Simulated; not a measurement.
KCl, response to strain

Base system: KCl in the rock salt structure (space group Fm-3m, No. 225; a = 6.381 Å). Axes: x, y, z lie along the cube axes.

Strains are applied to the cell and any free atomic positions relax; under biaxial strain the out-of-plane vector relaxes too.

Calculations: PBE, PAW, 420 eV (no spin-orbit coupling).

Candidates:
(a) isotropic strain −4.84 %
(b) strain tensor (xx, yy, zz, yz, xz, xy) = (−0.38, −1.14, +1.42, +0.08, +0.10, −0.18) %
(c) isotropic strain −5.54 %
(d) biaxial strain +1.80 %, plane normal [111], relaxed out of plane

Base values:

- Band gap = 5.05 eV

Question: Order them by band gap, highest first.

Answer: (c) isotropic strain −5.54 % (5.67 eV), (a) isotropic strain −4.84 % (5.58 eV), (b) strain tensor (xx, yy, zz, yz, xz, xy) = (−0.38, −1.14, +1.42, +0.08, +0.10, −0.18) % (5.04 eV), (d) biaxial strain +1.80 %, plane normal [111], relaxed out of plane (4.94 eV)

No phonon test of stability was made.
